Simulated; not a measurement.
Surface energy of the (111) surface of fcc Ag in its 1x1 cell, outermost plane spacing 2.40 Å in the ideal cut, worked from total energies, which count from the potentials' own zero.

Computed with PBE (plane waves to 420 eV, PAW).

Set-up: 11 atoms, 24.0 Å thick at the start; mesh 15x15x1; 0.1 eV smearing; dipole correction on; all atoms relaxed; start symmetry kept, larger cells not searched; no spin, no spin-orbit, no U.

```json
[
 {"quantity": "slab, Ag11", "value": "-83495.3842 eV"},
 {"quantity": "bulk cell, Ag, on the slab's in-plane mesh", "value": "-7590.5517 eV"},
 {"quantity": "area of one face", "value": "7.452 Å²"}
]
```

What surface energy follows, as the mean over the slab's two faces?

the slab holds N = 11 bulk cells, so E(slab) − N·E(bulk) = 0.684 eV. Divided by 2A = 14.90 Å² this is 45.9 meV/Å², and with 1 eV/Å² = 16.02 J/m², γ = 0.74 J/m².
